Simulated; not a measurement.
## W, response to strain and stress

The reference is W in the bcc (W type) structure (space group Im-3m, No. 229; a = 3.184 Å; relaxed with 0.1 eV smearing). Axes: x, y, z lie along the cube axes.

Strains are applied to the cell and any free atomic positions relax; under stress the whole cell relaxes.

Level of theory: PBE, without spin-orbit coupling.

Candidates:
(a) uniaxial stress, 2 GPa compression along x
(b) isotropic strain −2.54 %
(c) strain tensor (xx, yy, zz, yz, xz, xy) = (−0.15, −1.11, +0.58, +0.17, +0.65, +0.88) %
(d) strain tensor (xx, yy, zz, yz, xz, xy) = (−0.71, −2.24, +0.30, −0.13, +0.05, +0.09) %

Notes on the quantities. energy relative to the base: free energy F.

Task: Order them by energy relative to the base, lowest first.

Result: (a) uniaxial stress, 2 GPa compression along x (+0.5 meV/atom), (c) strain tensor (xx, yy, zz, yz, xz, xy) = (−0.15, −1.11, +0.58, +0.17, +0.65, +0.88) % (+6.5 meV/atom), (d) strain tensor (xx, yy, zz, yz, xz, xy) = (−0.71, −2.24, +0.30, −0.13, +0.05, +0.09) % (+17 meV/atom), (b) isotropic strain −2.54 % (+96 meV/atom)

Stability under load was not tested beyond the relaxation. The final runs are not spin-polarised.
